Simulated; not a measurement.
CsCl-type RuAl, treated with PBE (PAW).

Run with plane-wave cutoff 520 eV, 22×22×22 k mesh, Fermi–Dirac smearing of 0.056 eV width, no spin polarisation, scalar-relativistic PAW data made under PBE.

Computed at the level's own relaxed cell.

Elastic tensor (GPa, Voigt notation, ions relaxed):

```
  315.3   147.8   147.8     0.0     0.0     0.0
  147.8   315.3   147.8     0.0     0.0     0.0
  147.8   147.8   315.3     0.0     0.0     0.0
    0.0     0.0     0.0   126.2     0.0     0.0
    0.0     0.0     0.0     0.0   126.2     0.0
    0.0     0.0     0.0     0.0     0.0   126.2
```

Problem. Work out the Voigt, Reuss and Hill averages of the bulk and shear moduli, Young's modulus and Poisson's ratio from the printed constants.

Solution. K_V = [C11 + C22 + C33 + 2(C12 + C13 + C23)]/9 = [945.9 + 2 × 443.4]/9 = 203.6 GPa. G_V = [945.9 − 443.4 + 3 × 378.6]/15 = 109.2 GPa. From the compliances S = C⁻¹, K_R = 203.6 and G_R = 104.9 GPa. Hill means: K = 203.6, G = 107.1 GPa. E = 9KG/(3K + G) = 273 GPa, ν = (3K − 2G)/(6K + 2G) = 0.28, K/G = 1.90.

Static lattice: no zero-point or thermal effects.
